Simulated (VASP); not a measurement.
# AlN: stress against strain

AlN (wurtzite, P6_3mc, 10.632 Å³/atom and stress up to 0.25 GPa in the relaxed cell, c along z) under a strain ε along c (axis z), the other axes held. PBE in VASP (plane waves, PAW), 600 eV, 12×12×6 Γ-centred mesh, Gaussian smearing 0.05 eV; ions are relaxed, or left where forces stay under 0.02 eV/Å, within the symmetry of each cell. Stress is positive for a compressed cell.

Here s stands for strain and y for stress zz.

```csv
strain (%),stress zz (GPa)
-3.00,?
-1.50,5.38
-1.00,3.63
-0.50,1.87
0.00,0.04
0.50,-1.67
1.00,-3.44
1.50,-5.20
```

Fit y of the 7 rows that show it with a straight line. Means: s 0, y 0.087. About the means, the sum of products is -24.710 and the sum of squares of s is 7.0000; the slope is their ratio. Least squares gives y = 0.087 - 3.5300·s. Residuals (row less fit): -0.002, 0.013, 0.018, -0.047, 0.008, 0.003, 0.008; standard error 0.024 (degrees of freedom: 5). The slope gives the elastic constant C33 = 353.0 ± 0.9 GPa (± standard error of the fit, which holds the terms cut off).

Problem. Estimate the missing y (s = -3.00); what did the run itself give?

Solution. y = 0.087 - 3.5300 × (-3.0) = 10.677 GPa. The calculation gives 10.56 GPa, 0.117 GPa below the prediction (0.7 % of the range of y in the table with this row filled in). The row lies outside the fitted rows, so this is an extrapolation. From the scatter of the fitted rows alone, a prediction at this place has a standard error of 0.037 GPa, so the miss is 3.2 times that.

A polynomial of degree 2 through the 12 other runs of the series gives 10.66 there, so a quadratic term alone doesn't account for the miss; smooth terms of higher order aren't ruled out. Rows are the converged runs of the series near zero and its far end; series whose fitted rows scatter by over a few per cent of the range, as at a crossing or softening among them, aren't shown in this form, nor equations of state whose B0' disagrees with the runs' pressures. Most that stay on the fit to the last digits aren't either.
